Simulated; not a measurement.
NaNbO3, element substitutions

Start from NaNbO₃ in the cubic perovskite structure (space group Pm-3m, No. 221; a = 3.944 Å; a model cell).

Each row replaces one element on all its sites; cell and atoms are relaxed.

Levels (PAW): PBEsol (420 eV, without spin-orbit coupling); r2SCAN (500 eV, no spin-orbit coupling).

Band gaps by level, all at the geometries relaxed with PBEsol:

```
case      PBEsol   r2SCAN
-------  -------  -------
base     1.64 eV  2.10 eV
Na → K   1.53 eV  1.97 eV
Na → H      zero     zero
Na → Mg     zero     zero
```

Other magnetic orders, which the real material may have, were not ruled out. Single points use the geometry relaxed with PBEsol. Stability against distortions was not tested. As relaxed here, MgNbO3 is a hypothetical phase, not in the database extracts checked. Seeded moments were not kept for Na → H. No Hubbard U is applied, and correlation can decide whether such a compound is a metal. Spin-polarised in the final run: PBEsol NbHO3 and r2SCAN NbHO3; the other runs are not. An odd electron count without spin: MgNbO3. Many cubic perovskites are stable only at high temperature; tilts and polar distortions were not tested. This is not the structure that KNbO3 has at room temperature and ambient pressure.
